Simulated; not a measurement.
Related cells compared by their band gap.

Cell A: Si (Pm-3n), 46 atoms in the cell; this is a structure built by hand that this text hasn't matched to a measured one, k-point mesh 4×4×4 on the run's own vectors.
```xyz
46
Lattice="10.1859 0.0000 0.0000 0.0000 10.1859 0.0000 0.0000 0.0000 10.1859" Properties=species:S:1:pos:R:3 pbc="T T T"
Si     2.5465     0.0000     5.0929
Si     7.6394     0.0000     5.0929
Si     5.0929     2.5465     0.0000
Si     5.0929     7.6394     0.0000
Si     0.0000     5.0929     2.5465
Si     0.0000     5.0929     7.6394
Si     1.8717     1.8717     1.8717
Si     8.3142     8.3142     1.8717
Si     8.3142     1.8717     8.3142
Si     1.8717     8.3142     8.3142
Si     6.9647     6.9647     3.2212
Si     3.2212     3.2212     3.2212
Si     6.9647     3.2212     6.9647
Si     3.2212     6.9647     6.9647
Si     8.3142     8.3142     8.3142
Si     1.8717     1.8717     8.3142
Si     1.8717     8.3142     1.8717
Si     8.3142     1.8717     1.8717
Si     3.2212     3.2212     6.9647
Si     6.9647     6.9647     6.9647
Si     3.2212     6.9647     3.2212
Si     6.9647     3.2212     3.2212
Si     0.0000     3.1369     1.1928
Si     0.0000     7.0490     1.1928
Si     0.0000     3.1369     8.9931
Si     0.0000     7.0490     8.9931
Si     1.1928     0.0000     3.1369
Si     1.1928     0.0000     7.0490
Si     8.9931     0.0000     3.1369
Si     8.9931     0.0000     7.0490
Si     3.1369     1.1928     0.0000
Si     7.0490     1.1928     0.0000
Si     3.1369     8.9931     0.0000
Si     7.0490     8.9931     0.0000
Si     8.2298     5.0929     3.9002
Si     1.9560     5.0929     3.9002
Si     8.2298     5.0929     6.2857
Si     1.9560     5.0929     6.2857
Si     5.0929     6.2857     1.9560
Si     5.0929     6.2857     8.2298
Si     5.0929     3.9002     1.9560
Si     5.0929     3.9002     8.2298
Si     6.2857     8.2298     5.0929
Si     6.2857     1.9560     5.0929
Si     3.9002     8.2298     5.0929
Si     3.9002     1.9560     5.0929
```

Cell B: Si (I-43m), 23 atoms in the cell; this is a structure built by hand that this text hasn't matched to a measured one, k-point mesh 5×5×5 on the run's own vectors.
```xyz
23
Lattice="-5.0301 5.0301 5.0301 5.0301 -5.0301 5.0301 5.0301 5.0301 -5.0301" Properties=species:S:1:pos:R:3 pbc="T T T"
Si     3.6630     3.6630     6.3972
Si     5.8809     1.4420     4.1793
Si     1.4420     5.8809     4.1793
Si     4.1793     4.1793    -1.4420
Si    -3.6630     3.6630     3.6630
Si     4.1793     1.4420     5.8809
Si     4.1793     5.8809     1.4420
Si    -1.4420     4.1793     4.1793
Si     3.6630    -3.6630     3.6630
Si     5.8809     4.1793     1.4420
Si     1.4420     4.1793     5.8809
Si     4.1793    -1.4420     4.1793
Si     0.0000     0.0000     0.0000
Si     1.3671     1.3671     1.3671
Si     5.0301     0.0000     2.5151
Si     2.5151     5.0301     0.0000
Si     0.0000     2.5151     5.0301
Si     2.5151     0.0000     5.0301
Si     0.0000     5.0301     2.5151
Si     5.0301     2.5151     0.0000
Si     0.8508     3.5881     0.8508
Si     0.8508     0.8508     3.5881
Si     3.5881     0.8508     0.8508
```

Computed with an electronic-structure code (plane waves, PAW), the program's default PAW set, cutoff 500 eV. The structures are at rest with r2SCAN. Neutral cells; Fermi-Dirac smearing of at most 0.05 eV in the solids, energies taken to zero width. Larger cells are relaxed on a coarser mesh till forces fall under 0.03 eV/Å, which some starts already meet. The structures are the rest points that the relaxations reached, not proven lowest. A dispersion term ran beside these levels; it doesn't touch the electrons. Gaps are highest filled to lowest empty Kohn-Sham level on the run's k-point mesh, states of defects and surfaces included; edges off the mesh make the true gap smaller, and under 0.08 eV counts as none.

### Question
What does r2SCAN give for the band gap of each cell (eV)?

### Answer
| system | r2SCAN |
|---|---|
| A | 1.43 |
| B | 1.56 |

With r2SCAN the value of B exceeds that of A by 0.13 eV.

The program is a first-principles code.
